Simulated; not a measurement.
TiB2 under a change: strain tensor (xx, yy, zz, yz, xz, xy) = (+0.22, −0.20, −0.10, −1.61, +1.07, +0.11) %

Consider TiB2 (space group P6/mmm, No. 191; a = 3.017 Å, c = 3.185 Å). Axes: x lies along a and z along c of the hexagonal cell.

Now apply this change: strain tensor (xx, yy, zz, yz, xz, xy) = (+0.22, −0.20, −0.10, −1.61, +1.07, +0.11) %; the atoms relax in the strained cell.

The values are results of DFT with PBEsol, PAW potentials and a 420 eV plane-wave cutoff, no spin-orbit coupling, not measurements. Γ-centred 13×13×10 mesh, Fermi–Dirac width 0.05 eV.

| quantity | base | changed | shift |
|---|---|---|---|
| volume per atom | 8.37 Å³ | 8.36 Å³ | -0.01 Å³ |
| space group | P6/mmm (No. 191) | P-1 (No. 2) | – |
| energy relative to the base (free energy F) | 0 meV/atom | +11 meV/atom | +11 meV/atom |
| pressure (mean of the normal stresses, compression positive) | 0.0 GPa | 0.7 GPa | +0.7 GPa |
| band gap | zero | zero | – |
| stress (xx, yy, zz, yz, xz, xy; compression positive) (rough) | – | (-1.0, 1.8, 1.2, 9.0, -5.9, -0.9) GPa | – |

Final structure:

```xyz
3
Lattice="3.0240 0.0032 0.0323 -1.5093 2.6063 -0.0582 0.0341 -0.0513 3.1819" Properties=species:S:1:pos:R:3 pbc="T T T"
Ti     0.0000     0.0000     0.0000
B      0.0189     1.7126     1.5630
B      1.5300     0.8456     1.5930
```

Cost of the whole job for the changed cell (relaxation, final SCF and bands): roughly 70 core-seconds.

A case with no gap was solved on a k-mesh chosen for an insulator, which is coarse for it. Without a gap, meshes like the base's 13×13×10 leave anisotropic stresses uncertain by several tenths of a GPa, and small strain energies with them. Whether these cells are dynamically stable was not tested. All final runs are without spin polarisation.
